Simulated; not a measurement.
Input and output of a self-consistent single point for BAs (R3m, 2 atoms in the cell) (unnamed code).

Computed with PBE, PAW files (plane waves; the unnamed code).

```yaml
crystal:
  lattice:
    - [0.00000, 2.38283, 2.38283]
    - [2.38283, 0.00000, 2.38283]
    - [2.38283, 2.38283, 0.00000]
  atoms:
    - { symbol: B, position: [0.00606, 0.00606, 0.00606] }
    - { symbol: As, position: [0.25000, 0.25000, 0.25000] }
```

Reference input (self-consistent single point, DFT, PBE, plane waves, PAW files): basis.ecutwfc = 420 eV; kpoints.mp_grid.grid = 9 9 9; hamiltonian.xc = pbe; hamiltonian.pseudopotentials = {kind: paw} (the program's default PAW files); scf.occupations.method = fermi_dirac; scf.occupations.width = 0.02 eV. This run's input differs from it in these lines:

Unnamed-code input:
```diff
@@ -12,3 +12,3 @@
 kpoints:
-  mp_grid: { grid: [9, 9, 9] }
+  mp_grid: { grid: [5, 5, 5] }
 hamiltonian:
```

The program printed (abridged):

```
SCF iter   1: F=—  HF=-5012.688897 eV  |F-HF|=—  |Δ(HF+E_count)|=         —  Δρ=7.98e-2  dr2=2.24e0  ethr=3.10e-3  ⟨swp⟩=5.7  Hψ=1387  notcnv=0
all-band conjugate gradients solve this SCF's bands
preconditioner: auto → none
SCF iter   2: F=—  HF=-5012.057336 eV  |F-HF|=—  |Δ(HF+E_count)|=   6.32e-1  Δρ=2.65e-2  dr2=1.65e-1  ethr=3.10e-3  ⟨swp⟩=2.9  Hψ=568  notcnv=0
   [... lines left out ...]
SCF iter   5: F=—  HF=-5012.024236 eV  |F-HF|=—  |Δ(HF+E_count)|=   8.26e-4  Δρ=1.06e-3  dr2=2.30e-4  ethr=2.69e-5  ⟨swp⟩=3.0  Hψ=493  notcnv=0
SCF iter   6: F=—  HF=-5012.024254 eV  |F-HF|=—  |Δ(HF+E_count)|=   1.79e-5  Δρ=1.33e-4  dr2=3.41e-6  ethr=1.28e-6  ⟨swp⟩=3.0  Hψ=429  notcnv=0
SCF iter   7: F=—  HF=-5012.024256 eV  |F-HF|=—  |Δ(HF+E_count)|=   2.09e-6  Δρ=8.46e-6  dr2=1.41e-8  ethr=5.56e-10  ⟨swp⟩=3.6  Hψ=1124  notcnv=0
SCF iter   8: F=-5012.024256 eV  HF=-5012.024256 eV  |F-HF|=3.37e-11  |Δ(HF+E_count)|=   2.61e-8  Δρ=7.02e-7  dr2=1.31e-10  ethr=7.86e-11  ⟨swp⟩=2.2  Hψ=806  notcnv=0
SCF 1 converged in 8 iterations: F = -5012.024256 eV  dr2 = 1.31e-10
Free energy (F): -5012.024256 eV
Internal energy: -5012.024256 eV  (E = F + TS)
E sigma→0 (E₀):  -5012.024256 eV
Fermi energy:    11.497440 eV
--- Forces (eV/Å), atoms counted from 1 ---
  atom   1  B     -0.53378302    -0.53378302    -0.53378302
  atom   2  As     0.53378243     0.53378243     0.53378243
--- Stress (GPa, compression-positive) ---
        4.142950       1.414457       1.414457
        1.414457       4.142950       1.414457
        1.414457       1.414457       4.142950
  P = ⅓ Tr σ = 4.1429 GPa (41.429 kbar)
  The stress holds the Pulay correction. Without it, at fixed plane waves, as pw.x and ABINIT print it: P = 4.0607 GPa
```

The run converged in 8 iterations. Against the reference run the free energy rises by 27.9 meV/atom, the pressure goes from 3.98 to 4.14 GPa, the largest force goes from 0.911 to 0.925 eV/Å and the gap on the mesh goes from 0.999 to 0.949 eV.

The starting cell has typed, rounded lattice constants, without a prior relaxation at this level. Its lattice was rescaled by up to half a per cent. One atom was moved a little off its site on purpose. With a pressure of about 4 GPa the cell is away from its equilibrium volume at this level. The unnamed code's pressure includes its estimate of the finite-basis (Pulay) stress.
